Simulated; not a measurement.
Band-edge transport in semiconductors and insulators: LiCl (Fm-3m) under several functionals (unnamed code without spin-orbit coupling). The PBE cell:

Space group Fm-3m (No. 225); a = b = c = 5.1499 Å, α = β = γ = 90.00°

```
atom  site  symmetry       x       y       z
----  ----  --------  ------  ------  ------
Li      4a      m-3m  0.0000  0.0000  0.0000
Cl      4b      m-3m  0.5000  0.5000  0.5000
```
(The calculation used a cell of 2 atoms; values per cell refer to that cell.)

```csv
Functional,cell relaxed with,volume (Å³/atom),band gap,electron conductivity mass,hole conductivity mass,"Seebeck coefficient, n-type 1e19 cm⁻³"
PBE,PBE,17.07,6.26 eV,0.48 mₑ,1.84 mₑ,-207 μV/K
PBEsol,PBEsol,16.23,6.35 eV,0.48 mₑ,1.67 mₑ,-206 μV/K
r2SCAN,PBEsol,16.23,___,___,___,___
```

Problem. Given the cheaper levels, estimate the r2SCAN row.

Solution. 
- r2SCAN, band gap: 7.47 eV
- r2SCAN, electron conductivity mass: 0.48 mₑ
- r2SCAN, hole conductivity mass: 1.74 mₑ
- r2SCAN, Seebeck coefficient, n-type 1e19 cm⁻³: -256 μV/K

For the band gap, PBE gives 6.26 eV and r2SCAN 7.47 eV: PBE lies 16 % below.

Masses are for dilute carriers at 300 K, harmonic means over directions unless an axis is named. Seebeck coefficients are for the stated density at 300 K, with one relaxation time for all states and whether or not that doping can be reached. Spin-orbit coupling is left out.
